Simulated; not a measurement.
Base system: VN in the rock salt structure (space group Fm-3m, No. 225; ferromagnetic; relaxed with 0.1 eV smearing).

```yaml
crystal:
  lattice:
    - [0.00000, 2.05968, 2.05968]
    - [2.05968, 0.00000, 2.05968]
    - [2.05968, 2.05968, 0.00000]
  atoms:
    - { symbol: N, position: [0.00000, 0.00000, 0.00000] }
    - { symbol: V, position: [0.50000, 0.50000, 0.50000] }
```

Cartesian axes are those of the cell as printed.

Calculations: r2SCAN (plane waves to 500 eV, PAW, no spin-orbit coupling), earlier PAW set.

Strains are applied to the cell and any free atomic positions relax; under biaxial strain the out-of-plane vector relaxes too.

One change was made to it. Results:

```csv
quantity,base,after
magnetic state,ferromagnetic,ferromagnetic
shortest interatomic distance,2.060 Å,2.060 Å
```

Problem. Which change produced these results?
A) isotropic strain −1.28 %
B) uniaxial strain ε_xx = −3.69 %
C) biaxial strain +3.17 %, plane normal [111], relaxed out of plane
D) tensor shear ε_xy = −1.48 %

Solution. D, tensor shear ε_xy = −1.48 %. For comparison, the shortest interatomic distance in the other runs: biaxial strain +3.17 %, plane normal [111], relaxed out of plane gives 2.086 Å; isotropic strain −1.28 % gives 2.033 Å; uniaxial strain ε_xx = −3.69 % gives 1.984 Å.

Other magnetic orders, which the real material may have, were not ruled out. Whether these cells are dynamically stable was not tested. Seeded moments were not kept for the base, isotropic strain −1.28 % and uniaxial strain ε_xx = −3.69 %.

The program is a quantum-chemistry and plane-wave code.
